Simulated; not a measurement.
Start from InSb in the zinc blende structure (space group F-43m, No. 216).

```xyz
2
Lattice="0.0000 3.2248 3.2248 3.2248 0.0000 3.2248 3.2248 3.2248 0.0000" Properties=species:S:1:pos:R:3 pbc="T T T"
In     0.0000     0.0000     0.0000
Sb     1.6124     1.6124     1.6124
```

Method: DFT with LDA, PAW potentials and a 420 eV plane-wave cutoff, no SOC.

Base values:

* **Shortest interatomic distance**: 2.793 Å
* **Band gap**: none at this level, though real InSb is a narrow-gap semiconductor; masses and valley order are therefore not given for the base

It is then changed as follows: a hydrostatic pressure of 9 GPa.

Task: How does this affect the shortest interatomic distance, hole mass, valley order and electron mass?

Result: The shortest interatomic distance drops by 0.126 Å to 2.667 Å; the hole mass (degenerate bands, along [100]) is 0.028, 0.24, 0.24 mₑ (at Γ); the valley order (the lowest conduction-band minima on the path, energy above the VBM, named in the base's zone) comes out as Γ 0.47 eV; L along ⟨111⟩ 0.69 eV; a point along ⟨100⟩, about 0.8 Å⁻¹ from Γ 0.90 eV; the electron mass comes out as 0.028 mₑ (at Γ).

Spin-orbit coupling, missing from the scalar runs, can matter with Sb. The levels and masses belong to the bands next to the band gap. Load acts through the strain it causes; cell and atoms are relaxed under it. Effective masses come from finite differences of ±0.01 Å⁻¹. Stability against distortions was not tested. Tetrahedral semiconductors of this kind turn to denser phases somewhere between about 1 and 50 GPa; those were not computed. Real InSb has already left the zinc blende structure at 9 GPa, so the compressed cell is hypothetical. The final runs are not spin-polarised.
